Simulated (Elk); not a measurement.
Elk run on I (P1, 4 atoms in the cell): self-consistent single point.

Method of the run: PBE, all-electron FP-LAPW, Elk's shipped species files, APW+lo basis with extra local orbitals (Elk).

The change in words: atoms moved at random. Reference geometry:
```xyz
4
Lattice="2.4029 -3.6470 0.0000 2.4029 3.6470 0.0000 0.0000 0.0000 9.8223" Properties=species:S:1:pos:R:3 pbc="T T T"
I      4.0657     0.0000     8.6731
I      3.1430     0.0000     3.7619
I      1.6628     0.0000     6.0604
I      0.7401     0.0000     1.1492
```

Reference input (self-consistent single point, DFT, PBE, all-electron FP-LAPW, Elk's shipped species files, APW+lo basis with extra local orbitals): xctype = 20; rgkmax = 8; swidth = 0.000367493 Ha; ngridk = 4 4 2; tforce = true; gmaxvr = 18 1/bohr; lmaxapw = 10; lmaxo = 8; nxlo = 2; lorbcnd = true; lradstp = 2; nrmtscf = 2. This run's input differs from it in these lines:

```diff
@@ -54,6 +54,6 @@
   4
-  0.8460000000  0.8460000000  0.8830000000    0.0 0.0 0.0
-  0.6540000000  0.6540000000  0.3830000000    0.0 0.0 0.0
-  0.3460000000  0.3460000000  0.6170000000    0.0 0.0 0.0
-  0.1540000000  0.1540000000  0.1170000000    0.0 0.0 0.0
+  0.8582090000  0.8391730000  0.8790360000    0.0 0.0 0.0
+  0.6537130000  0.6619500000  0.3819500000    0.0 0.0 0.0
+  0.3454320000  0.3514380000  0.6196850000    0.0 0.0 0.0
+  0.1426460000  0.1474390000  0.1193290000    0.0 0.0 0.0
```

Output (repeated stretches shortened):

```
│ Self-consistent loop started │
│ Loop number : 1 │
 total energy                :     -28491.0146651
│ Loop number : 2 │
 total energy                :     -28490.9891091
RMS change in Kohn-Sham potential (target) :   0.7164817631E-01 (  0.1000000000E-05)
Absolute change in total energy (target)   :   0.2555595743E-01 (  0.1000000000E-03)
│ Loop number : 3 │
 total energy                :     -28490.2881522
RMS change in Kohn-Sham potential (target) :   0.6788810186E-01 (  0.1000000000E-05)
Absolute change in total energy (target)   :   0.7073459055     (  0.1000000000E-03)
│ Loop number : 4 │
   [... lines left out ...]
Absolute change in total energy (target)   :   0.7528184760E-03 (  0.1000000000E-03)
│ Loop number : 15 │
 total energy                :     -28476.3731865
RMS change in Kohn-Sham potential (target) :   0.1547124015E-06 (  0.1000000000E-05)
Absolute change in total energy (target)   :   0.2063190659E-03 (  0.1000000000E-03)
│ Loop number : 16 │
 total energy                :     -28476.3731963
RMS change in Kohn-Sham potential (target) :   0.5815168295E-07 (  0.1000000000E-05)
Absolute change in total energy (target)   :   0.4172699482E-04 (  0.1000000000E-03)
Convergence targets achieved

│ Loop number : 17 │

Energies :
 Fermi                       :     0.106007992341
 total energy                :     -28476.3731974

Density of states at Fermi energy :   0.2721498835E-06
 (states/Hartree/unit cell)

Estimated indirect band gap :   0.3834708823E-01
 from k-point     25 to k-point     11
Estimated direct band gap   :   0.4545411615E-01
 at k-point      1

Charges :
 core                        :    144.0000000
 valence                     :    68.00000000
 interstitial                :    10.91603100
 muffin-tins (core leakage)
  species :    1 (I)
   atom    1                 :    50.27056176     (  0.5835150801E-03)
   atom    2                 :    50.27056386     (  0.5835046588E-03)
   atom    3                 :    50.27059425     (  0.5835118046E-03)
   [... lines left out ...]
   total force               :     0.00069070   -0.00054705    0.00236381
   total magnitude           :     0.00252268
  atom :    4
   Hellmann-Feynman          :     0.22637751    0.00055187    0.18651487
   IBS                       :    -0.22511131   -0.00107622   -0.18330754
   total force               :     0.00126620   -0.00052435    0.00320733
   total magnitude           :     0.00348786
```

The run converged in 17 iterations. The count includes the last loop, which Elk runs after its targets are met. Against the reference run the free energy falls by 4.8 meV/atom, the largest force goes from 0.352 to 0.179 eV/Å and the gap on the mesh goes from 1.167 to 1.043 eV.

The starting cell has typed, rounded lattice constants, without a prior relaxation at this level. Its lattice was rescaled by a random factor within 2.5 % of one. For this run, on top of that: atoms moved at random. Spin-orbit coupling is off. Values depend on the basis (sphere radii, cutoffs, local orbitals), which need not be converged.

Cost on one core of a shared machine: roughly 10 min.
